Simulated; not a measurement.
Input and output of a self-consistent single point for Ca₂P₂H₄O₉ (P-1, 34 atoms in the cell) (unnamed code).

Method: r2SCAN-D4, default PAW files made with PBE (plane waves; the unnamed code).

```
CELL_PARAMETERS angstrom
      6.76460     0.00000     0.00000
      2.21054     7.11032     0.00000
      1.87898     0.18205     8.16271
ATOMIC_POSITIONS crystal
  H  0.67550 0.58790 0.12340
  H  0.32450 0.41210 0.87660
  O  0.82090 0.49610 0.32040
  O  0.17910 0.50390 0.67960
  O  0.74840 0.98320 0.00850
  O  0.25160 0.01680 0.99150
  O  0.74670 0.49690 0.74330
  O  0.25330 0.50310 0.25670
  O  0.60050 0.66660 0.06520
  O  0.39950 0.33340 0.93480
  O  0.77680 0.21750 0.19560
  O  0.22320 0.78250 0.80440
  O  0.66070 0.25740 0.50070
  O  0.33930 0.74260 0.49930
  Ca 0.69000 0.75150 0.50560
  Ca 0.31000 0.24850 0.49440
  O  0.90190 0.86540 0.26320
  O  0.09810 0.13460 0.73680
  O  0.52100 0.01510 0.29840
  O  0.47900 0.98490 0.70160
  O  0.05660 0.17120 0.37130
  O  0.94340 0.82880 0.62870
  Ca 0.73970 0.13550 0.75660
  Ca 0.26030 0.86450 0.24340
  P  0.73990 0.01070 0.18730
  P  0.26010 0.98930 0.81270
  H  0.64990 0.74740 0.03150
  H  0.35010 0.25260 0.96850
  H  0.69010 0.52810 0.83520
  H  0.30990 0.47190 0.16480
  P  0.83330 0.28760 0.35590
  P  0.16670 0.71240 0.64410
  H  0.88590 0.47770 0.74400
  H  0.11410 0.52230 0.25600
```

Reference input (self-consistent single point, DFT, r2SCAN, plane waves, default PAW files made with PBE): kpoints.mp_grid.grid = 3 3 2; hamiltonian.xc = r2scan; hamiltonian.pseudopotentials = {kind: paw} (the program's default PAW files); scf.occupations.method = gaussian; scf.occupations.width = 0.05 eV. This run's input differs from it in these lines:

```diff
@@ -44,2 +44,3 @@
   xc: r2scan
+  dispersion: d4
   pseudopotentials: { kind: paw }
```

Output, abridged:

```
SCF iter   1: F=—  HF=-20712.246366 eV  |F-HF|=—  |Δ(HF+E_count)|=         —  Δρ=7.41e-3  dr2=2.15e-1  dr2_τ=3.08e0  ethr=1.77e-3  ⟨swp⟩=9.8  Hψ=7655  notcnv=0  defer=153
all-band conjugate gradients solve this SCF's bands
preconditioner: auto → Resta (q_TF=auto, 2.387 Å⁻¹)
SCF iter   2: F=—  HF=-20712.236149 eV  |F-HF|=—  |Δ(HF+E_count)|=   1.02e-2  Δρ=4.34e-3  dr2=4.15e-2  dr2_τ=5.74e-3  ethr=1.22e-4  ⟨swp⟩=3.0  Hψ=2370  notcnv=0  defer=279
   [... lines left out ...]
SCF 1 converged in 8 iterations: F = -20712.220198 eV  dr2 = 4.77e-8
Free energy (F): -20712.220198 eV
Internal energy: -20712.220198 eV  (E = F + TS)
E sigma→0 (E₀):  -20712.220198 eV
Fermi energy:    5.580416 eV
--- Forces (eV/Å), atoms counted from 1 ---
  atom   1  H      4.60796778    -5.47953711     4.88242079
  atom   2  H     -4.60796778     5.47953711    -4.88242079
  atom   3  O     -0.13865093    -0.64978533     0.23771923
  atom   4  O      0.13865093     0.64978533    -0.23771923
  atom   5  O      0.16412295     0.37986913     0.61058265
   [... 25 lines left out ...]
  atom  31  P      0.08920894     0.35667658     0.00795778
  atom  32  P     -0.08920894    -0.35667658    -0.00795778
  atom  33  H      3.93226894    -0.60963969    -0.52925496
  atom  34  H     -3.93226894     0.60963969     0.52925496
--- Stress (GPa, compression-positive) ---
        5.041212       1.206888      -2.623812
        1.206899       6.049345      -2.735551
       -2.623828      -2.735554       7.530835
  P = ⅓ Tr σ = 6.2071 GPa (62.071 kbar)
  The stress holds the Pulay correction. Without it, at fixed plane waves, as pw.x and ABINIT print it: P = 6.0917 GPa
```

The run converged in 8 iterations. Against the reference run the pressure goes from 6.97 to 6.21 GPa, the largest force goes from 19.321 to 19.29 eV/Å and the gap on the mesh stays at 5.674 eV.

The starting cell comes from a database of published, mostly measured structures (it also holds non-ambient and calculated ones), without a prior relaxation at this level. Its lattice was rescaled by a random factor within 2.5 % of one. Forces in this geometry reach 19 eV/Å, the largest on hydrogen atoms and the oxygens bound to them: the O–H bonds are too short, as is common in structures from X-ray diffraction. These compressed bonds add to the pressure, so the 6 GPa doesn't tell how far the cell is from its equilibrium volume; the atoms would have to be relaxed first. The unnamed code's pressure includes its estimate of the finite-basis (Pulay) stress.

Cost on one core of a shared machine: roughly 60 s.

Keys are those of the unnamed code.
